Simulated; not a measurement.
# ZnSe under a change: holes 1.0×10^22 cm⁻³

The reference is ZnSe in the zinc blende structure (space group F-43m, No. 216; a = 5.665 Å).

Modification: 0.455 holes added to each cell, a density of 1.0×10^22 cm⁻³, with a uniform compensating background at fixed cell and a 300 K Fermi–Dirac width.

Method: r2SCAN, no spin-orbit coupling. k-mesh 23×23×23 (Γ-centred); smearing 0.0259 eV (Fermi–Dirac).

```tsv
quantity	base	changed	shift
gap between the host's bands	1.87 eV	2.13 eV	+0.26 eV
gap character	direct at Γ	direct at Γ	–
valley order (the lowest conduction-band minima on the path, energy above the VBM, named in the base's zone)	Γ 1.87 eV; L along ⟨111⟩ 3.05 eV; X along ⟨100⟩ 3.34 eV	Γ 2.13 eV; L along ⟨111⟩ 3.33 eV; X along ⟨100⟩ 3.78 eV	–
Fermi level relative to the doped band's edge (positive inside the band; to 0.05 eV)	–	+0.70 eV	–
```

Final structure:

```
CELL_PARAMETERS angstrom
      0.00000     2.83273     2.83273
      2.83273     0.00000     2.83273
      2.83273     2.83273     0.00000
ATOMIC_POSITIONS crystal
  Se 0.75000 0.75000 0.75000
  Zn 0.00000 0.00000 0.00000
```
Cell charge +0.454616.

Carriers are added with a uniform compensating background; total energy and stress of such cells depend on the potential's zero and are not compared. Semilocal Kohn–Sham gaps tend to fall short of experiment. No symmetry-breaking start was tried, so stability is untested.
